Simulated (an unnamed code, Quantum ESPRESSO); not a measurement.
# InN (F-43m, 2 atoms in the cell) computed with different codes at matched settings

Relaxation of cell and atoms.

```xyz
2
Lattice="0.0000 2.4441 2.4441 2.4441 0.0000 2.4441 2.4441 2.4441 0.0000" Properties=species:S:1:pos:R:3 pbc="T T T"
In     0.0000     0.0000     0.0000
N      1.2221     1.2221     1.2221
```

Shared settings, as the unnamed code writes them: kpoints.mp_grid.grid = 15 15 15; scf.occupations.method = fermi_dirac; scf.occupations.width = 0.1 eV. Potentials and cutoffs stand in the table.

| code | model | final volume (Å³/atom) | cutoff |
|---|---|---|---|
| Quantum ESPRESSO | PBE, GBRV 1.5 ultrasoft (PBE) pseudopotentials | 15.96 | 40 Ry |
| unnamed code | PBE, default PAW files | 16.09 | default |

The spread over the programs that give each value: final volume within 0.13 Å³/atom.

The programs treat the finite-basis stress differently while the cell relaxes: the unnamed code adds an estimate of it.

The starting cell comes from a database of computed structures (which also holds hypothetical and non-ambient phases and stackings), without a prior relaxation at this level. Its lattice was rescaled by a random factor within 2.5 % of one.

Keys are those of the unnamed code.
